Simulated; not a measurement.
```xyz
40
Lattice="7.0072 0.0000 0.0000 -3.5036 6.0684 0.0000 0.0000 0.0000 31.2580" Properties=species:S:1:pos:R:3 pbc="T T T"
Te     1.7467     1.0175     9.1985
Te     0.0000     4.0456     9.1926
Te     5.2527     1.0040     9.1985
Te     3.5114     4.0470     9.1985
Mo    -0.0110     2.0310    11.0123
Mo    -1.7392     5.0624    11.0123
Mo     3.5036     2.0228    11.0125
Mo     1.7502     5.0434    11.0123
Te     1.7435     1.0235    12.8141
Te     0.0000     4.0456    12.8673
Te     5.2491     0.9982    12.8141
Te     3.5182     4.0468    12.8141
Pd     1.5015     0.2976    15.3248
Pd     1.0032     2.8935    15.2324
Pd     0.4961     5.4905    15.2324
Pd     3.5036     2.0228    15.2588
Pd     3.0106     4.6193    15.3248
Pd     5.9988     1.1515    15.3248
Pd    -1.4993     3.7529    15.2324
Pd    -2.4953     4.9150    17.6429
Pd     0.4948     1.4499    17.6429
Pd     0.0000     4.0456    17.6157
Pd     3.0122     0.5782    17.6373
Pd     2.4982     3.1707    17.6373
Pd     2.0005     5.7720    17.6429
Pd     5.0004     2.3195    17.6373
Pd     0.0000     0.0000    19.9797
Pd    -0.5005     2.6008    19.9702
Pd    -1.0010     5.2015    19.9702
Pd     2.0021     1.7338    19.9712
Pd     1.5015     4.3346    19.9702
Pd     4.5046     0.8669    19.9712
Pd     4.0041     3.4677    19.9712
Pd     1.5015     0.2890    22.3272
Pd     1.0010     2.8897    22.3215
Pd     0.5005     5.4905    22.3215
Pd     3.5036     2.0228    22.3242
Pd     3.0031     4.6236    22.3272
Pd     6.0062     1.1559    22.3272
Pd    -1.5015     3.7566    22.3215
```

The numbers are results of PBE+D3(BJ) (plane waves to 420 eV, PAW), not measurements. Scalar-relativistic, without spin–orbit coupling; the runs are not spin-polarised; with elements this heavy it can move edges by tenths of an eV. Its k-point mesh 6×6×1, Fermi–Dirac width 0.05 eV. A dipole correction is on.

Task: Name the layers and their stacking, and give its binding and band alignment.

Result: Pd-slab (√7×√7) on MoTe2 (2×2), started at antiparallel, shifted by (2/3,1/3) (MoTe2 trigonal-prismatic (1H); layers strained to one cell); the local minimum reached from a spacing of 2.9 Å, and another start can end elsewhere.
- step of the vacuum level across the stack (top less bottom): +0.99 eV
- in-plane strain of Pd-slab against the same thin slab relaxed alone: -2.1 %
- interaction energy of the frozen layers: -121.8 meV/Å²
- interaction energy without the D3 term at this geometry: -42.7 meV/Å²
- work functions of the lower and upper faces: 4.36 and 5.35 eV
- estimate of the barrier from a rigid shift of the sheet's edges: withheld, since binding this strong or this close can mix the sheet's bands with the metal's
- work function of the free Pd-slab face: 5.31 eV
- electron barrier by the Schottky–Mott rule, from the layers frozen as in the stack: 1.66 eV; this is more than the sheet's gap of 1.18 eV, so the rule puts the metal's Fermi level below the sheet's valence band edge, and the value is no real barrier
